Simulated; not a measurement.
# VSi2: uniaxial strain ε_xx = −1.14 %

Start from VSi$_{2}$ (space group P6_422, No. 181; a = 4.533 Å, c = 6.326 Å; weakly magnetic (sensitive to the mesh)). Axes: x lies along a and z along c of the hexagonal cell.

One thing is altered: uniaxial strain ε_xx = −1.14 %, all other strain components held at zero, atoms relaxed at fixed cell.

All numbers come from r2SCAN (PAW; 500 eV plane waves; scalar-relativistic without spin-orbit coupling), earlier PAW set. Γ-centred 12×12×8 mesh, Fermi–Dirac width 0.05 eV.

| quantity | base | changed | shift |
|---|---|---|---|
| volume per atom | 12.51 Å³ | 12.37 Å³ | -0.14 Å³ |
| space group | P6_422 (No. 181) | C222 (No. 21) | – |
| shortest interatomic distance | 2.465 Å | 2.461 Å | -0.004 Å |
| energy relative to the base (free energy F) | 0 meV/atom | +2.1 meV/atom | +2.1 meV/atom |
| pressure (mean of the normal stresses, compression positive) | 0.0 GPa | 2.1 GPa | +2.1 GPa |
| band gap | zero | zero | – |
| magnetic state | weakly magnetic (sensitive to the mesh) | weakly magnetic (sensitive to the mesh) | – |
| largest site moment | 0.05 μB | 0.12 μB | +0.07 μB |
| stress (xx, yy, zz, yz, xz, xy; compression positive) (rough) | – | (4.7, 0.6, 1.0, 0.0, 0.0, 0.0) GPa | – |

The magnetic state is the one reached from the starting moments; the real material's order can differ, and small cells can't hold many antiferromagnetic ones. Without a gap, meshes like the base's 12×12×8 leave anisotropic stresses uncertain by several tenths of a GPa, and small strain energies with them. Stability against distortions was not tested. Seeded moments were not kept for the base.
